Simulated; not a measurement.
Here is the system:

```
CELL_PARAMETERS angstrom
      0.00000     2.67041     2.67041
      2.67041     0.00000     2.67041
      2.67041     2.67041     0.00000
ATOMIC_POSITIONS crystal
  Zn 0.00000 0.00000 0.00000
  Se 0.75000 0.75000 0.75000
```

Calculation: PBEsol, rigid bands (plane waves, PAW, scalar-relativistic). Condition of this run: hydrostatic pressure 15 GPa (the target of the relaxation). Cell: cell and atoms relaxed with PBEsol, then loaded as said. The zincblende structure is kept, though at this pressure real ZnSe turns into a metallic rocksalt phase.

What conductivity effective mass do dilute electrons have at 300 K?

0.130 mₑ.

And the band gap?

1.91 eV at this level; semilocal functionals usually fall short of the measured gap.

Rigid bands, one relaxation time for all states, no polarons. Spin-orbit coupling is left out; where it splits the top of the valence band it changes the hole mass and lowers the gap by about a third of the splitting.
